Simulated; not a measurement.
## Fault energy of cubic GaN on sliding a {111} glide plane along <110>

Cell of 6 layers at fixed height, atoms free along the normal alone. Materials are held in the type named, stable or not.

The numbers are results of PBE (plane waves to 420 eV, PAW), not measurements. Scalar-relativistic, without spin–orbit coupling; PBE gaps are too small against experiment.

| slide (a/2<110>) | γ (mJ/m²) |
|---|---|
| 0.1 | 985 |
| 0.2 | 3176 |
| 0.3 | 5066 |
| 0.4 | 6169 |
